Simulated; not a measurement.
The starting structures come from a database of crystals and need not be the phases stable at ambient conditions.

 Where the default PAW files enter, the runs use the earlier of the program's two default sets.

Here is the system:

```
CELL_PARAMETERS angstrom
      3.88114     0.00000     0.00000
     -1.94057     5.13852     0.00000
      0.00000     0.00000    10.30945
ATOMIC_POSITIONS crystal
  Ta 0.19701 0.39402 0.75000
  Ta 0.80299 0.60598 0.25000
  Ta 0.86673 0.73346 0.93994
  Ta 0.13327 0.26654 0.06006
  Ta 0.13327 0.26654 0.43994
  Ta 0.86673 0.73346 0.56006
  N  0.04711 0.09422 0.88116
  N  0.95289 0.90578 0.11884
  N  0.95289 0.90578 0.38116
  N  0.04711 0.09422 0.61884
  N  0.69191 0.38382 0.07409
  N  0.30809 0.61618 0.92591
  N  0.30809 0.61618 0.57409
  N  0.69191 0.38382 0.42591
  N  0.23678 0.47356 0.25000
  N  0.76322 0.52644 0.75000
```

Space group of this cell: Cmcm. The cell is taken as given; by r2SCAN its mean pressure is -1.5 GPa.

Calculation: r2SCAN (plane waves, PAW).

The current runs along the normal of the first two printed vectors; no spin-orbit coupling. Scaled by the factor s: both lengths across the current (ions clamped). Meshes 8×8×4 and 8×6 across the current in all rows.

| s | mean pressure (GPa) | slowest mid-gap decay constant κ (1/Å) |
|---|---|---|
| 0.98 | 10.5 | ? |
| 1.00 | -1.5 | 0.206 |
| 1.02 | -11.2 | 0.194 |

Problem. Take the slope of the slowest mid-gap decay constant κ against ln s from the two given rows, extrapolate to s = 0.98, and say what the run there gives.

Solution. Slope = (0.194 − 0.206) / ln 1.02 = -0.606 1/Å. The line gives 0.206 + (-0.606) × ln 0.98 = 0.218 1/Å. The run gives 0.219 1/Å, 0.001 1/Å over the line, 6 % of the predicted step.
